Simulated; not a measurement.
## A computed series for CdGa2Te4: response to strain

Take CdGa₂Te₄ (space group I-4, No. 82) as the base.

```
CELL_PARAMETERS angstrom
     -3.05243     3.05243     5.89397
      3.05243    -3.05243     5.89397
      3.05243     3.05243    -5.89397
ATOMIC_POSITIONS crystal
  Cd 0.00000 0.00000 0.00000
  Ga 0.75000 0.25000 0.50000
  Ga 0.50000 0.50000 0.00000
  Te 0.38648 0.41911 0.52605
  Te 0.58089 0.10694 0.96737
  Te 0.89306 0.86043 0.47395
  Te 0.13957 0.61352 0.03263
```

Cartesian axes are those of the cell as printed.

Strains are applied to the cell and any free atomic positions relax; under biaxial strain the out-of-plane vector relaxes too.

All numbers come from plane-wave PAW DFT at the PBEsol level (unnamed code 420 eV), scalar-relativistic without spin-orbit coupling.

Notes on the quantities. in-plane stress: mean in-plane stress (compression positive); energy relative to the base: free energy F.

```tsv
change	in-plane stress	band gap	energy relative to the base	out-of-plane strain
base	–	1.13 eV	0 meV/atom	–
biaxial strain +0.75 %, plane normal [001], relaxed out of plane	-0.3 GPa	1.13 eV	+0.4 meV/atom	-0.80 %
biaxial strain +1.50 %, plane normal [001], relaxed out of plane	-0.5 GPa	1.12 eV	+1.6 meV/atom	-1.62 %
biaxial strain +2.25 %, plane normal [001], relaxed out of plane	?	?	?	?
```

Task: Fill in the withheld entries from the trend.

Result: 
- biaxial strain +2.25 %, plane normal [001], relaxed out of plane, in-plane stress: -0.7 GPa
- biaxial strain +2.25 %, plane normal [001], relaxed out of plane, band gap: 1.11 eV
- biaxial strain +2.25 %, plane normal [001], relaxed out of plane, energy relative to the base: +3.4 meV/atom
- biaxial strain +2.25 %, plane normal [001], relaxed out of plane, out-of-plane strain: -2.47 %

With Te present, leaving out spin-orbit coupling can change the band edges. Whether these cells are dynamically stable was not tested.
